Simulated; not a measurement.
Cubic perovskite KMgF3 was calculated with PBEsol (PAW).

Numerical settings: plane-wave cutoff 520 eV, 6×6×6 k mesh, scalar-relativistic PAW data made under PBE.

Computed at the level's own relaxed cell.

```yaml
crystal:
  lattice:
    - [3.99145, 0.00000, 0.00000]
    - [0.00000, 3.99145, 0.00000]
    - [0.00000, 0.00000, 3.99145]
  atoms:
    - { symbol: K, position: [0.00000, 0.00000, 0.00000] }
    - { symbol: Mg, position: [0.50000, 0.50000, 0.50000] }
    - { symbol: F, position: [0.50000, 0.00000, 0.50000] }
    - { symbol: F, position: [0.00000, 0.50000, 0.50000] }
    - { symbol: F, position: [0.50000, 0.50000, 0.00000] }
```

### Question
Give the elastic tensor (Voigt notation, GPa, ions relaxed, in the Cartesian axes of the cell as printed).

### Answer

```
  137.7    39.4    39.4     0.0     0.0     0.0
   39.4   137.7    39.4     0.0     0.0     0.0
   39.4    39.4   137.7     0.0     0.0     0.0
    0.0     0.0     0.0    45.1     0.0     0.0
    0.0     0.0     0.0     0.0    45.1     0.0
    0.0     0.0     0.0     0.0     0.0    45.1
```

Measured, for comparison: elastic constant C11 138 ± 0.2 GPa (temperature not stated, not corrected to a static lattice, sources range from 132 to 138; as tabulated in Vaitheeswaran et al. (2007), arXiv:cond-mat/0703621); elastic constant C12 43.6 ± 0.2 GPa (temperature not stated, not corrected to a static lattice, sources range from 39.6 to 43.6; as tabulated in Vaitheeswaran et al. (2007), arXiv:cond-mat/0703621); elastic constant C44 49.8 ± 0.08 GPa (temperature not stated, not corrected to a static lattice, sources range from 48.5 to 49.8; as tabulated in Vaitheeswaran et al. (2007), arXiv:cond-mat/0703621). Computed less measured: elastic constant C11 +0.0 % (inside the range of the sources held), elastic constant C12 -10 % (-0.5 % to -10 % over the range), elastic constant C44 -9 % (-7 % to -9 % over the range).

Note: the relaxation could not lower the start's symmetry, so the cell can be a saddle point above a distorted one.

Computed values are for the static lattice.
